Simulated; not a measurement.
Registries of MoTe2 on HfS2 (HfS2 octahedral (1T); MoTe2 trigonal-prismatic (1H); layers strained to one cell); energies are over the lowest registry tried, which need not be among these:

A. antiparallel, no shift; facing Te atop S
B. antiparallel, shifted by (1/3,2/3); facing atoms over hollows or bridges
C. antiparallel, shifted by (2/3,1/3); facing atoms over hollows or bridges
D. parallel, shifted by (1/3,2/3); facing atoms over hollows or bridges
E. parallel, shifted by (2/3,1/3); facing Te atop S

Levels used, each named beside its values: PBE+D3(BJ) (plane waves to 420 eV, PAW); PBE (plane waves to 420 eV, PAW); r2SCAN (plane waves to 500 eV, PAW). Geometries and values that name no level are of the first. No spin–orbit coupling; the runs are not spin-polarised; with elements this heavy it can move edges by tenths of an eV. A dipole correction is on.

Q: Order them by energy over the lowest registry, lowest first.

A: B (0.1 meV/Å²), C (1.6 meV/Å²), D (3.1 meV/Å²), E (8.8 meV/Å²), A (9.2 meV/Å²)
